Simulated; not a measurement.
The starting structures come from a database of crystals and need not be the phases stable at ambient conditions.

Here is the system:

```
Ga2AsP
1.0
    3.93022     0.00000     0.00000
    1.96511     3.40367     0.00000
    1.96511     1.13456     6.41726
Ga P As
2 1 1
Direct
  0.99756   0.99756   0.00733
  0.50249   0.50249   0.49252
  0.62502   0.62502   0.12493
  0.12493   0.12493   0.62521
```

Space group of this cell: R3m. The cell is taken as given.

These are r2SCAN (plane waves, PAW) values and carry that method's errors.

The current runs along the normal of the first two printed vectors; no spin-orbit coupling. Scaled by the factor s: both lengths across the current (ions clamped). Meshes 10×10×10 and 12×12 across the current in all rows.

| s | mean pressure (GPa) | slowest mid-gap decay constant κ (1/Å) |
|---|---|---|
| 0.98 | 3.6 | 0.099 |
| 1.00 | 0.0 | 0.090 |
| 1.02 | -2.8 | ? |

Question: Take the slope of the slowest mid-gap decay constant κ against ln s from the two given rows, extrapolate to s = 1.02, and say what the run there gives.

Answer: Slope = (0.099 − 0.090) / ln 0.98 = -0.445 1/Å. The line gives 0.090 + (-0.445) × ln 1.02 = 0.081 1/Å. The run gives 0.077 1/Å, under the line: κ falls faster on stretching than the two given rows suggest.
